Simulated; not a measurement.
Step 3 of the relaxation of Pb on the Si site in 3C silicon carbide, charge 0: positions (Å) and forces (eV/Å). The numbers are results of PBE, PAW (plane waves to 420 eV), not measurements. 2×2×2 shifted k-points, no spin polarisation. The relaxation began from host sites, with small random moves. Other starts of this defect can end lower.

```
64
Lattice="8.7600 0.0000 0.0000 0.0000 0.0000 -8.7600 0.0000 8.7600 0.0000" Properties=species:S:1:pos:R:3:forces:R:3 pbc="T T T"
Pb    -0.0018    -0.0003    -0.0025   -0.0030   -0.0263    0.0114
Si    -0.0133     2.2242    -2.2271    0.0252    0.0254   -0.0286
Si     2.2229     2.2242     0.0093    0.0297    0.0314   -0.0281
Si     2.2225    -0.0113    -2.2275    0.0466    0.0083   -0.0179
C      1.0929     3.2829    -1.0972    0.0012   -0.0169    0.0027
C      1.0935     1.0939    -3.2853   -0.0160    0.0118    0.0008
C      3.2818     1.0945    -1.0972   -0.0205   -0.0025   -0.0012
C      3.2841     3.2854    -3.2883   -0.0023   -0.0031    0.0041
Si    -0.0016     4.3792    -0.0024   -0.0027    0.0060    0.0016
Si     0.0102     6.5349    -2.2270   -0.0283   -0.0291   -0.0296
Si     2.2231     6.5349    -0.0145    0.0218   -0.0263    0.0244
Si     2.1916     4.3764    -2.1958    0.0129   -0.0171   -0.0132
C      1.2282     7.5302    -1.2328    0.3289   -0.3370   -0.3200
C      1.0978     5.4545    -3.3074    0.0006   -0.0021   -0.0036
C      3.3032     5.4544    -1.1020    0.0045   -0.0023   -0.0006
C      3.3031     7.6600    -3.3073    0.0003    0.0037   -0.0032
Si    -0.0017    -0.0007    -4.3821   -0.0011    0.0058   -0.0030
Si     0.0099     2.2241    -6.5375   -0.0210    0.0271    0.0208
Si     2.1919     2.1929    -4.3795    0.0093    0.0093    0.0193
Si     2.2227     0.0113    -6.5378    0.0278   -0.0216    0.0232
C      1.0978     3.3042    -5.4574    0.0015    0.0076    0.0035
C      1.2278     1.2294    -7.5335    0.3345    0.3304    0.3533
C      3.3032     1.0991    -5.4577    0.0048   -0.0004    0.0047
C      3.3031     3.3045    -7.6629    0.0060    0.0029    0.0001
Si    -0.0018     4.3795    -4.3823    0.0020   -0.0016   -0.0017
Si    -0.0135     6.5349    -6.5382    0.0234   -0.0276    0.0374
Si     2.1917     6.5662    -4.3853    0.0086   -0.0110   -0.0206
Si     2.1919     4.3825    -6.5689    0.0051    0.0190    0.0099
C      1.0927     7.6651    -5.4789    0.0019   -0.0037   -0.0224
C      1.0928     5.4761    -7.6677    0.0037    0.0179   -0.0063
C      3.2840     5.4739    -5.4767    0.0003    0.0031   -0.0024
C      3.2815     7.6649    -7.6680   -0.0176    0.0004    0.0007
Si     4.3780    -0.0005    -0.0028    0.0053    0.0029    0.0048
Si     4.3755     2.1931    -2.1959   -0.0184    0.0113   -0.0115
Si     6.5340     2.2240    -0.0142   -0.0310    0.0271    0.0187
Si     6.5338     0.0112    -2.2275   -0.0279   -0.0237   -0.0198
C      5.4536     3.3044    -1.1020   -0.0035    0.0019    0.0024
C      5.4533     1.0991    -3.3075   -0.0036   -0.0008   -0.0035
C      7.5295     1.2287    -1.2321   -0.3537    0.3420   -0.3405
C      7.6588     3.3043    -3.3073   -0.0001    0.0055   -0.0030
Si     4.3784     4.3794    -0.0024   -0.0015   -0.0002   -0.0017
Si     4.3810     6.5662    -2.1961    0.0220   -0.0121   -0.0080
Si     6.5334     6.5353     0.0091   -0.0266   -0.0340   -0.0205
Si     6.5650     4.3827    -2.1957   -0.0103    0.0175   -0.0128
C      5.4747     7.6649    -1.0972    0.0189    0.0026   -0.0035
C      5.4726     5.4738    -3.2883    0.0029    0.0047    0.0031
C      7.6637     5.4762    -1.0969    0.0028    0.0196    0.0002
C      7.6635     7.6646    -3.2861    0.0034    0.0017    0.0210
Si     4.3782    -0.0007    -4.3824    0.0003    0.0034   -0.0012
Si     4.3814     2.1930    -6.5691    0.0172    0.0097    0.0096
Si     6.5649     2.1930    -4.3854   -0.0124    0.0123   -0.0185
Si     6.5335    -0.0118    -6.5377   -0.0282    0.0208    0.0307
C      5.4725     3.2854    -5.4768    0.0041   -0.0034   -0.0024
C      5.4750     1.0942    -7.6679    0.0140   -0.0016   -0.0021
C      7.6636     1.0944    -5.4787    0.0035   -0.0059   -0.0198
C      7.6636     3.2826    -7.6678    0.0032   -0.0135    0.0007
Si     4.3784     4.3797    -4.3825   -0.0022   -0.0006   -0.0006
Si     4.3754     6.5663    -6.5692   -0.0220   -0.0113    0.0113
Si     6.5649     6.5661    -4.3798   -0.0117   -0.0121    0.0196
Si     6.5649     4.3767    -6.5692   -0.0106   -0.0212    0.0107
C      5.4533     7.6601    -5.4576   -0.0031   -0.0001    0.0046
C      5.4533     5.4547    -7.6631   -0.0035   -0.0042    0.0002
C      7.6590     5.4545    -5.4576   -0.0023   -0.0030    0.0039
C      7.5276     7.5294    -7.5319   -0.3131   -0.3169    0.3114
```

The cell's energy here lies 0.033 eV above the relaxed end, reached after 5 steps.
